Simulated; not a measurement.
The reference is W in the bcc (W type) structure (space group Im-3m, No. 229; a = 3.135 Å; relaxed with 0.1 eV smearing). Axes: x, y, z lie along the cube axes.

All numbers come from an electronic-structure code, LDA, PAW, cutoff 420 eV, scalar-relativistic without spin-orbit coupling.

Strains are applied to the cell and any free atomic positions relax.

One change was made to it. Results:

The energy goes up by 3.8 meV/atom; the shortest interatomic distance shrinks by 0.0206 Å, from 2.715 Å to 2.695 Å.

### Question
Which change produced these results?
A. tensor shear ε_xy = +0.86 %
B. tensor shear ε_xy = +1.14 %
C. tensor shear ε_xy = +1.43 %

### Answer
B, tensor shear ε_xy = +1.14 %. For comparison, the energy relative to the base in the other runs: tensor shear ε_xy = +1.43 % gives +5.9 meV/atom; tensor shear ε_xy = +0.86 % gives +2.1 meV/atom.

Stability against distortions was not tested. The final runs are not spin-polarised.
